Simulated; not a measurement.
# KBr under a change: uniaxial strain ε_zz = −2.50 %

Take KBr in the rock salt structure (space group Fm-3m, No. 225; a = 6.549 Å) as the base. Axes: x, y, z lie along the cube axes.

Perturbation: uniaxial strain ε_zz = −2.50 %, all other strain components held at zero, atoms relaxed at fixed cell.

All numbers come from PBEsol (PAW, no spin-orbit coupling). Settings: 9×9×9 k-points, 0.05 eV Fermi–Dirac smearing.

| quantity | base | changed | shift |
|---|---|---|---|
| volume per atom | 35.11 Å³ | 34.23 Å³ | -0.88 Å³ |
| space group | Fm-3m (No. 225) | I4/mmm (No. 139) | – |
| energy relative to the base (free energy F) | 0 meV/atom | +2.9 meV/atom | +2.9 meV/atom |
| band gap | 4.34 eV | 4.39 eV | +0.05 eV |
| gap character | direct at Γ | direct at Γ | – |
| electron mass | 0.37 mₑ (at Γ) | 0.38 mₑ along z, 0.36 mₑ across (at Γ) | – |
| valence-band top at Γ (three highest levels, from the VBM) | 0.00, 0.00, 0.00 eV | 0.00, -0.02, -0.02 eV | – |
| valley order (the lowest conduction-band minima on the path, energy above the VBM, named in the base's zone) | Γ 4.34 eV; X along ⟨100⟩ 5.72 eV | Γ 4.39 eV; X along [001] 5.65 eV; X along [100] 5.68 eV | – |
| stress (xx, yy, zz, yz, xz, xy; compression positive) | – | (0.13, 0.13, 1.11, 0.00, 0.00, 0.00) GPa | – |

Effective masses come from finite differences of ±0.01 Å⁻¹. No phonon test of stability was made. k-point labels follow each cell's own Brillouin zone.
